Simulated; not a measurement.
# The (113) surface of silicon (in the relaxation 1 C–Si bonds formed), 1 pair of surface atoms bonded, C on one of 4 surface atoms, H on every dangling bond (bottom of the slab: built like the top, H on every dangling bond, free)

All values below come from PBE (plane waves to 420 eV, PAW).

Set-up: 44 atoms, 16.3 Å thick at the start with caps and adatoms; mesh 4x5x1; 0.025 eV smearing; dipole correction on; 4 atoms held, the rest relaxed; no symmetry held; no spin, no spin-orbit, no U. In PBE it is, or lies within 0.01 eV a 1x1 cell of, the lowest of the 2 structures of its composition computed so far; subsurface sites and larger cells were not tried.

The gap of the slab on its k-mesh is 1.00 eV. The highest filled level below the top vacuum level is 4.70 eV and the energy released by relaxation is 3.11 eV. The cost is very roughly 16 core-minutes.
